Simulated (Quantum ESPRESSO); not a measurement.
Checking a run of Quantum ESPRESSO on AlAg₉S₆ (P1, 16 atoms in the cell). The aim is a self-consistent single point with DFT, PBEsol, plane waves, PSlibrary PAW (PBE) pseudopotentials.

Cell that was meant: a = 7.8475 Å, b = 7.9655 Å, c = 8.1091 Å, α = 63.22°, β = 62.52°, γ = 61.26°.

Part of the input:

```fortran
 ecutwfc = 50,
 ecutrho = 300,
 occupations = 'fixed',
 nbnd = 41,
 input_dft = 'pbesol',
/
&electrons
 conv_thr = 1.0d-10,
/
ATOMIC_SPECIES
Al    26.9815  Ag.pbe-n-kjpaw_psl.1.0.0.UPF
Ag   107.8682  Al.pbe-n-kjpaw_psl.1.0.0.UPF
S     32.0600  S.pbe-n-kjpaw_psl.1.0.0.UPF
CELL_PARAMETERS angstrom
   7.8475330000     0.0000000000     0.0000000000
   3.8299930000     6.9842760000     0.0000000000
   3.7418250000     2.1156520000     6.8760510000
ATOMIC_POSITIONS crystal
Al  0.5229500000    0.4717900000    0.5016400000
Ag  0.4565600000    0.0227300000    0.4869300000
Ag  0.0118700000    0.4611900000    0.0413100000
Ag  0.0255100000    0.0591600000    0.4105100000
Ag  0.0531300000    0.4094000000    0.4976500000
Ag  0.8290000000    0.7757300000    0.2528300000
Ag  0.2536700000    0.7787900000    0.1498200000
Ag  0.2878600000    0.1497000000    0.8408700000
Ag  0.1088000000    0.8338500000    0.7848700000
Ag  0.6947800000    0.4121100000    0.9491700000
S   0.2777200000    0.2422200000    0.2247600000
S   0.6122200000    0.6184800000    0.1659900000
S   0.6439600000    0.1294700000    0.6019900000
S   0.6407500000    0.6113300000    0.6085700000
S   0.1645200000    0.5923900000    0.6282900000
S   0.9732100000    0.0435700000    0.9970900000
K_POINTS automatic
2 2 2  0 0 0
```

The program printed (abridged):

```
     file Ag.pbe-n-kjpaw_psl.1.0.0.UPF: wavefunction(s)  5S 5P renormalized
   [... lines left out ...]
        k(    6) = (  -0.5000000   0.2741868  -0.3829143), wk =   0.2500000
        k(    7) = (  -0.5000000  -0.2876132   0.3605852), wk =   0.2500000
        k(    8) = (  -0.5000000  -0.2876132  -0.2100573), wk =   0.2500000

     Dense  grid:   223099 G-vectors     FFT dimensions: (  81,  90,  90)

     Smooth grid:   121527 G-vectors     FFT dimensions: (  72,  72,  72)

     Initial potential from superposition of free atoms

     starting charge      73.9794, renormalised to      74.0000
     Self-consistent Calculation

     iteration #  1     ecut=    50.00 Ry     beta= 0.70

---- Real-time Memory Report at c_bands before calling an iterative solver
           797 MiB given to the printing process from OS
           287 MiB allocation reported by mallinfo(arena+hblkhd)
------------------

     Threshold (ethr) on eigenvalues was too large:
     Diagonalizing with lowered threshold

---- Real-time Memory Report at c_bands before calling an iterative solver
           946 MiB given to the printing process from OS
   [... lines left out ...]

---- Real-time Memory Report at c_bands before calling an iterative solver
          1013 MiB given to the printing process from OS
           331 MiB allocation reported by mallinfo(arena+hblkhd)
------------------

     total energy              =   -1087.25494960 Ry
     estimated scf accuracy    <          1.6E-10 Ry

     iteration # 19     ecut=    50.00 Ry     beta= 0.70

---- Real-time Memory Report at c_bands before calling an iterative solver
          1013 MiB given to the printing process from OS
           331 MiB allocation reported by mallinfo(arena+hblkhd)
------------------
     End of self-consistent calculation

     highest occupied, lowest unoccupied level (ev):     5.1229    4.7037

!    total energy              =   -1087.25494960 Ry
     estimated scf accuracy    <          7.7E-12 Ry

      -> PAW hartree energy AE =     145.93722934 Ry
      -> PAW hartree energy PS =    -146.93837424 Ry
      -> PAW xc energy AE      =    -906.37891354 Ry
      -> PAW xc energy PS      =      61.85823928 Ry
      -> total E_H with PAW    =      71.93649331 Ry
      -> total E_XC with PAW   =    -918.68711443 Ry

     convergence has been achieved in  19 iterations

     Forces acting on atoms (cartesian axes, Ry/au):

     atom    1 type  1   force =    -0.00576976    0.00542593   -0.00087637
   [... lines left out ...]

     Total force =     0.196685     Total SCF correction =     0.000005

          total   stress  (Ry/bohr**3)                   (kbar)     P=      -45.22
  -0.00028972  -0.00001346   0.00001252          -42.62       -1.98        1.84
  -0.00001346  -0.00030214  -0.00008752           -1.98      -44.45      -12.87
   0.00001252  -0.00008752  -0.00033037            1.84      -12.87      -48.60

   JOB DONE.
```

Q: Can these results be used? Check the input.

A: The run is not sound. The fault is potential files assigned to the wrong elements. Each file describes one element; swapped files give the atoms the wrong cores and charges. To fix it, match the files to the elements. With the swapped files the highest occupied level (5.12 eV) also lies above the lowest unoccupied one (4.70 eV), so the fixed occupations don't give the ground state of even this wrong cell; the sound input has a gap. The run converged in 19 iterations without an error; against the sound input the pressure goes from -7.65 to -4.52 GPa and the largest force goes from 0.730 to 2.333 eV/Å.

On the sound input: the starting cell comes from a database of computed structures (which also holds hypothetical and non-ambient phases and stackings), without a prior relaxation at this level. Its lattice was rescaled by a random factor within 2.5 % of one. With a pressure of about -8 GPa the cell is away from its equilibrium volume at this level.
